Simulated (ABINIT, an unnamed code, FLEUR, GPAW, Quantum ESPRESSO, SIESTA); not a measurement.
# Code comparison for NbH (Cmme, 4 atoms in the cell)

Self-consistent single point.

```
NbH
1.0
    1.85422    -2.40469     0.00000
    1.85422     2.40469     0.00000
    0.00000     0.00000     4.82729
Nb H
2 2
Cartesian
  1.85422  -1.20234   1.29777
  1.85422   1.20234   3.52952
  0.92711   0.00000   0.00000
  2.78133   0.00000   0.00000
```

All programs got the same cell, k-point mesh and kind of occupations (in the unnamed code's words: kpoints.mp_grid.grid = 11 11 7; scf.occupations.method = gaussian; scf.occupations.width = 0.136 eV); potentials, basis and cutoffs are each program's usual ones.

```tsv
code	model	pressure (GPa)	largest force (eV/Å)	k-points	cutoff
Quantum ESPRESSO	LDA (PZ), GBRV 1.5 ultrasoft (LDA) pseudopotentials	-12.44	0.047	144	40 Ry
ABINIT	LDA (PW92), norm-conserving pseudopotentials (PseudoDojo nc-sr-04 LDA standard)	-12.21	0.050	144	41 Ha
GPAW	LDA (Perdew-Wang 92), GPAW PAW datasets LDA (gpaw-data 1.0.1)	-13.15	0.070	144	800 eV
SIESTA	LDA PW92, numerical atomic orbitals TZP, PseudoDojo LDA standard norm-conserving potentials (rewritten from UPF to PSML)	-12.75	0.083	424	grid 300 Ry
FLEUR	LDA (Vosko-Wilk-Nusair), all-electron FLAPW (FLEUR), scalar-relativistic valence	–	0.011	144	Kmax 4.4 1/bohr
unnamed code	LDA (PW92), PAW files made with PBE	-12.32	0.049	144	default
```

A dash marks a value that a program does not give, or that is left out as unsure.

The spread over the programs that give each value: pressure within 0.94 GPa; largest force within 0.072 eV/Å.

The starting cell comes from a database of computed structures (which also holds hypothetical and non-ambient phases and stackings), without a prior relaxation at this level. Its lattice was rescaled by a random factor within 2.5 % of one. On the unnamed code's run: Spin polarisation is off. In the base run, with a pressure of about -12 GPa the cell is away from its equilibrium volume at this level.

Task: Why do the programs differ, and what cannot be compared?

Result: Differences of this kind can come from the potentials, where these differ, and from what each basis and cutoff leave unconverged. The zero of total energies and Fermi levels follows the potentials and each program's conventions, so they are not compared here. SIESTA uses small atom-centred bases, whose incompleteness enters pressures, forces and empty levels differently from a plane-wave cutoff. FLEUR treats all electrons, but the usual bases taken here (sphere radii, linearisation, local orbitals, empty states) were not tested for convergence, so the values are no reference for the others. The unnamed code's pressure is given at a fixed set of plane waves, as the other plane-wave codes print theirs; with its correction for the finite basis it is -12.25 GPa. The same LDA comes in different parametrisations, which differ slightly. The programs reduce the same mesh by symmetry to different extents, which changes the work and not the result. In the force vectors, SIESTA (by 0.132) lies more than 0.08 eV/Å from the median of the plane-wave programs.

Left out of this page: Elk (stopped by limits of time or memory).

The unnamed code is a program for electronic structure.

Keys are those of the unnamed code.
